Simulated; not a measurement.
Take AgI in the rock salt structure (space group Fm-3m, No. 225; a = 6.031 Å; a model cell, its experimental status unchecked) as the base.

The change: every lattice vector is shortened by 0.79 %, atoms relaxed at fixed cell.

Levels (PAW): PBE-D3(BJ) (420 eV, no SOC); HSE06 (420 eV, no spin-orbit coupling).

The geometry is relaxed with PBE-D3(BJ).

| Quantity | Result |
|---|---|
| PBE-D3(BJ) lowest conduction level above the VBM at special points | X 0.49 eV; Γ 1.09 eV; K 2.00 eV |

**Question.** What does HSE06 give at this geometry for the lowest conduction level above the VBM at special points?

**Answer.** The lowest conduction level above the VBM at special points changes from X 0.49 eV; Γ 1.09 eV; K 2.00 eV to X 1.60 eV; Γ 2.28 eV; K 3.12 eV.

Single points use the geometry relaxed with PBE-D3(BJ). The hybrid gap comes from the SCF mesh plus the semilocal run's edge points and a few special points and is an upper bound. The levels and masses belong to the bands next to the band gap. The cells carry an imposed strain or load. Stability against distortions was not tested. The base started in Pnma and relaxed to Fm-3m at this level. This is not the structure that AgI has at room temperature and ambient pressure.
